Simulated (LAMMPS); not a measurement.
Segregation of Cu to boundaries in Ag (fcc) at 0 K.

Method: classical force field (static), pair style eam, the elements' _u3.eam files (universal-3 set of Foiles, Baskes and Daw) (LAMMPS).

| boundary | strongest binding | binding sites | boundary energy |
|---|---|---|---|
| Σ11 symmetric tilt [1-10] (332) | -0.21 eV | 27 % | 0.506 J/m² |
| Σ17 symmetric tilt [001] (410) | -0.33 eV | 21 % | 0.689 J/m² |
| Σ17 symmetric tilt [1-10] (223) | -0.24 eV | 53 % | 0.469 J/m² |
| Σ21 symmetric tilt [111] (4-51) | -0.28 eV | 30 % | 0.592 J/m² |
| Σ27 symmetric tilt [1-10] (552) | -0.27 eV | 40 % | 0.600 J/m² |
| Σ3 symmetric tilt [1-10] (112) | -0.21 eV | 35 % | 0.441 J/m² |
| Σ37 symmetric tilt [001] (610) | -0.47 eV | 40 % | 0.644 J/m² |
| Σ39 symmetric tilt [111] (5-72) | -0.30 eV | 47 % | 0.666 J/m² |
| symmetric tilt [11-2] (5-12) | -0.10 eV | 27 % | 0.517 J/m² |
| Σ51 symmetric tilt [1-10] (772) | -0.22 eV | 53 % | 0.596 J/m² |
| Σ65 symmetric tilt [001] (810) | -0.51 eV | 47 % | 0.588 J/m² |
| symmetric tilt [11-2] (4-21) | -0.26 eV | 47 % | 0.450 J/m² |
| Σ89 symmetric tilt [001] (850) | -0.36 eV | 33 % | 0.635 J/m² |
